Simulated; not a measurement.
Structures of equal composition on the (111) surface of fcc Rh: a layer of Ga in place of the second plane; a layer of Ga in place of the third plane. The slabs share one bottom face, and each structure is named by its start. These are constructed structures in small cells; real faces may alloy, dewet or reconstruct in larger ones, and not all known structures of the face are among them. Slabs of about 11 Å, Fermi-Dirac smearing of 0.1 eV. Bottom of the slabs: a bare face, its two planes held. Relaxed from the named starts with such symmetry as they have, on meshes of like density; energies extrapolated to zero smearing; spin only where a row says so; no spin-orbit coupling, no U. Brackets mark spin-polarised runs, whose order is one that fits the cell.

All values below come from PBE (plane waves to 420 eV, PAW).

**Question.** Put the candidates in order of energy per 1x1 cell, lowest first, for PBE.

**Answer.** a layer of Ga in place of the second plane (0.000 eV), a layer of Ga in place of the third plane (0.417 eV)
